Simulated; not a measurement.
Structure of amorphous Al28O45Lu2 (periodic cell):

```
CELL_PARAMETERS angstrom
      9.58849     0.03241    -0.10344
      0.03241     9.18742     0.00487
     -0.10344     0.00487     9.47213
ATOMIC_POSITIONS crystal
  Al 0.40797 0.40012 0.86270
  Al 0.07683 0.15663 0.66766
  Al 0.52454 0.84647 0.84375
  Al 0.49484 0.11595 0.66003
  Al 0.23897 0.88285 0.13713
  Al 0.90639 0.80347 0.04091
  Al 0.20249 0.01409 0.89079
  Al 0.93128 0.44635 0.55652
  Al 0.53412 0.30134 0.21151
  Al 0.77580 0.16549 0.50623
  Al 0.98122 0.96177 0.27962
  Al 0.21845 0.23543 0.10908
  Al 0.89145 0.28926 0.25295
  Al 0.70710 0.63467 0.69895
  Al 0.59604 0.14896 0.96806
  Al 0.29075 0.89493 0.60335
  Al 0.57987 0.39139 0.53703
  Al 0.23891 0.41817 0.55660
  Al 0.99604 0.72742 0.75803
  Al 0.78629 0.47950 0.99103
  Al 0.63774 0.92216 0.17664
  Al 0.48080 0.65120 0.09027
  Al 0.28540 0.13451 0.39007
  Al 0.10212 0.72250 0.47483
  Al 0.79244 0.98889 0.74707
  Al 0.10270 0.42801 0.84833
  Al 0.27585 0.67365 0.82764
  Al 0.91779 0.21055 0.97403
  O  0.03117 0.23013 0.14014
  O  0.10211 0.53432 0.49205
  O  0.40851 0.58430 0.93421
  O  0.05954 0.84943 0.13061
  O  0.77446 0.34163 0.59126
  O  0.18430 0.23518 0.50914
  O  0.66416 0.06466 0.61449
  O  0.51084 0.31377 0.00056
  O  0.90937 0.85536 0.85985
  O  0.61313 0.26797 0.38959
  O  0.17060 0.00811 0.30710
  O  0.39896 0.03576 0.51307
  O  0.27297 0.78080 0.45177
  O  0.88032 0.12485 0.35232
  O  0.76660 0.11407 0.89934
  O  0.27182 0.06155 0.05718
  O  0.40003 0.45331 0.47652
  O  0.09560 0.61968 0.87350
  O  0.04533 0.35003 0.68313
  O  0.57603 0.09833 0.14853
  O  0.95464 0.79658 0.38691
  O  0.39910 0.77860 0.71593
  O  0.35341 0.74071 0.19129
  O  0.12030 0.80101 0.65006
  O  0.93606 0.39483 0.92165
  O  0.34255 0.25802 0.25197
  O  0.91838 0.06553 0.62379
  O  0.49221 0.30526 0.70056
  O  0.61833 0.80489 0.31923
  O  0.25548 0.83566 0.93392
  O  0.23564 0.04901 0.71208
  O  0.55201 0.51789 0.21148
  O  0.88824 0.44124 0.36394
  O  0.27533 0.48637 0.73390
  O  0.49823 0.04013 0.83936
  O  0.63350 0.58513 0.53101
  O  0.67812 0.53517 0.85122
  O  0.57234 0.81175 0.02562
  O  0.82082 0.92830 0.15524
  O  0.04956 0.12431 0.87043
  O  0.77095 0.31956 0.10834
  O  0.23822 0.34304 0.95455
  O  0.88649 0.62018 0.64773
  O  0.67733 0.82101 0.74295
  O  0.83601 0.63388 0.09489
  Lu 0.78613 0.64915 0.32009
  Lu 0.45016 0.66413 0.39356
```

Methods: PBE, scalar-relativistic without spin-orbit coupling; r2SCAN, scalar-relativistic without spin-orbit coupling; HSE06, scalar-relativistic without spin-orbit coupling. Neutral PBE cell, which sets geometry, pressure and energy: sampling: a 2×2×2 Γ-centred mesh; Fermi-Dirac width 0.02 eV; no spin polarisation. Exact exchange is cut at the faces of this 9 Å cell, which leaves hybrid gaps a finite-size error.

It comes from a melt-quench run on a machine-learned potential (CHGNet), relaxed afterwards by DFT. O atoms were pushed apart during the dynamics, to hinder bonds among them. The hot cell started wider than the set density and was brought back towards it in steps. It is the lowest in DFT energy of 2 quenches. It is a model cell: composition and starting density were chosen by hand, and all elements were melted together. No dispersion term was used. The quench was far faster than any real one, so the model tends to hold more defects than a real film. Values belong to this one cell and scatter from quench to quench. The volume was held where the preparation left it and the shape relaxed.

Task: Give the pressure and the spacing of the highest filled and lowest empty levels.

Result: 
* **Pressure on a 2×2×2 Γ-centred mesh**: 2.94 GPa
* **Largest force and stress component on that mesh (the relaxation ran on the zone centre alone)**: 0.03 eV/Å and 3.0 GPa
* **Level gap on a 2×2×2 Γ-centred mesh (PBE)**: 3.54 eV
* **Level gap at the zone centre (PBE)**: 3.55 eV
* **Level gap at the zone centre (r2SCAN)**: 4.20 eV
* **Level gap at the zone centre (HSE06)**: 5.28 eV
* **Distance between the nearest levels spread over more than a fifth of the atoms or a third of the atoms of their main element (six at least) (PBE, zone centre)**: 4.10 eV

Task: At PBE and the zone centre, how localised are the states just below and above the Fermi level (participation number: the atoms over which a state spreads)?

Result: The highest filled state is spread over 3.4 atoms' worth, largest on O33, with weights by element (charge in smoothed Voronoi cells) O 0.95, Al 0.04, Lu 0.00. The lowest empty state is spread over 71.1 atoms' worth, largest on O29, with weights by element (charge in smoothed Voronoi cells) O 0.60, Al 0.37, Lu 0.03.

At PBE the levels at the filled edge of the gap are localised (band-tail or defect states), and the nearest spread-out levels lie 4.1 eV apart at the zone centre.

Bonds are counted up to Al-Al 2.66 Å, Al-O 2.24 Å, Al-Lu 3.39 Å, O-O 1.58 Å, O-Lu 2.78 Å, Lu-Lu 4.11 Å. Two cations that share two anions don't count as bonded, nor two that share one unless they lie closer than Al-Al 2.59 Å, Al-Lu 3.30 Å, Lu-Lu 4.00 Å.

Added carriers, by PBE, scalar-relativistic without spin-orbit coupling run with an electronic-structure code on the zone centre alone. Charged cells keep the cell fixed and stand in a uniform background, with no image correction, at a width of 0.01 eV; where the count is odd the moment is locked at 1 μB, unless the neutral cell bore moments. Each starts from the undistorted neutral geometry alone. PBE's self-interaction favours spread-out carriers, so it can miss traps that a hybrid finds.

Task: What happens at PBE when the cell takes an extra electron and the atoms relax?

Result: Relaxation lowers the charged cell by 0.01 eV. The largest moves are Al12 0.02 Å, O57 0.02 Å, O54 0.01 Å, O44 0.01 Å. The level that holds the added charge spreads over 70.5 atoms' worth, most on O29 (weight 0.02): a carrier spread over the cell. No bond crosses its cut-off with a change of over 0.15 Å (metal-metal contacts aside). Made neutral again at that geometry, the cell lies +0.01 eV from the neutral start.

Task: What happens at PBE when the cell takes a hole and the atoms relax?

Result: Relaxation lowers the charged cell by 0.20 eV. The largest moves are O33 0.10 Å, Al17 0.10 Å, Al10 0.10 Å, O65 0.09 Å. The level that was emptied spreads over 4.7 atoms' worth, most on O33 (weight 0.40): a localised (trapped) carrier, which neighbours of that atom can share. No bond crosses its cut-off with a change of over 0.15 Å (metal-metal contacts aside). Made neutral again at that geometry, the cell lies +0.50 eV from the neutral start.
